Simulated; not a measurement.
A thermal frame of Li3OCl (antiperovskite; a metastable compound), cell Li24Cl8O8, begun in the crystal structure [in the run: it stayed crystalline; mean temperature 511 K (target 500 K); density 1.96 g/cm³, volume +2 % from the start crystal's; mean pressure -0.4 GPa against a target of 0], from MD with r2SCAN at 500 K. Computed with r2SCAN (plane waves, PAW).

```yaml
plane_wave_cutoff: 500 eV
k-points: Γ only
Fermi-Dirac width: 0.043 eV
spin: not polarised; no spin-orbit coupling
```

A check of the k-sampling: on the last frame of the same run a denser mesh moved the r2SCAN forces by 0.027 eV/Å rms, the static pressure by -0.68 GPa and the free energy by -21 meV/atom.

```xyz
40
Lattice="7.8804 0.0000 0.0000 0.0000 7.8804 0.0000 0.0000 0.0000 7.8804" Properties=species:S:1:pos:R:3:forces:R:3 pbc="T T T"
O     1.9843    1.8846    2.0545  -0.710   0.623   0.201
Cl   -0.0005   -0.1112    0.0090  -0.194  -0.018   0.180
Li    2.0928    1.7208    0.0829  -0.701   0.310  -0.318
Li    1.7395    0.0161    2.0783   0.356  -0.216  -0.090
Li   -0.1570    1.9279    2.2908   0.136   0.162  -0.678
O     1.9438    1.8279    5.8776  -0.319   0.102   0.383
Cl    0.1441    0.0757    3.7442  -0.710  -0.020   0.584
Li    1.8321    1.7959    3.9697   0.420   0.058   0.183
Li    1.9098   -0.0266    5.9002  -0.173  -0.711   0.144
Li   -0.1625    1.7817    5.8489   0.197   0.231   0.194
O     1.8962    5.9723    2.0737  -0.042  -0.957   0.376
Cl    0.0570    3.6324   -0.0766  -0.489   0.432   0.453
Li    2.0977    5.8951    0.2164  -0.124   0.008  -0.268
Li    1.6839    3.8481    2.4295   0.464   0.058  -0.906
Li   -0.0972    6.1039    2.0348   0.508  -0.140   0.175
O     1.9182    5.7723    6.0917   0.154   0.623  -0.021
Cl   -0.1136    3.9697    4.0794  -0.020  -0.245  -0.396
Li    2.1343    5.6152    4.0533  -0.402   0.498   0.404
Li    1.9095    3.9766    6.3288   0.131  -0.723  -0.351
Li   -0.1872    5.7788    6.2711   1.051   0.102  -0.207
O     5.6630    1.9873    2.0072   1.361  -0.437  -0.356
Cl    3.8243   -0.0035    0.2438   0.137  -0.386  -0.543
Li    5.9135    1.9541    0.1214  -0.053   0.080  -0.287
Li    6.0305   -0.0450    2.5046  -0.555   0.470  -0.648
Li    3.8041    1.8876    1.6302   0.305   0.256   0.671
O     5.8108    1.9095    5.9955  -0.071  -0.712  -0.311
Cl    3.6795   -0.2975    4.1008   0.560   0.389   0.341
Li    5.5867    2.1517    3.6694  -0.253   0.226   1.996
Li    5.7099   -0.0951    6.2320   0.228   0.705  -0.116
Li    3.7840    1.7527    5.7890   0.594   0.496   0.139
O     5.8616    6.0311    2.1981   0.157  -0.594  -0.401
Cl    4.0462    3.7468    0.1311  -0.119   0.648  -0.245
Li    5.9009    5.8566    0.1848  -0.357   0.264   0.039
Li    5.8460    4.1075    2.0543  -0.357  -0.352   0.069
Li    3.8595    6.2170    2.2726   0.025  -0.297  -0.468
O     5.8875    5.9523    6.0457  -0.306  -0.388   0.449
Cl    3.9720    3.8913    4.2102  -0.100   0.293  -0.283
Li    5.8859    5.8927    4.1697   0.003  -0.232  -0.175
Li    5.8860    3.8574    6.0333  -0.290  -0.272   0.029
Li    3.9563    5.9195    5.9922  -0.443  -0.333   0.060
```

- free energy on this k-sampling (the code's own zero, frozen cores included): -18195.0 eV
- static pressure (no kinetic part): -0.97 GPa
- rms force component: 0.450 eV/Å
- largest force: 2.02 eV/Å on atom 28
- Kohn-Sham gap at the supercell's Γ point: 4.90 eV
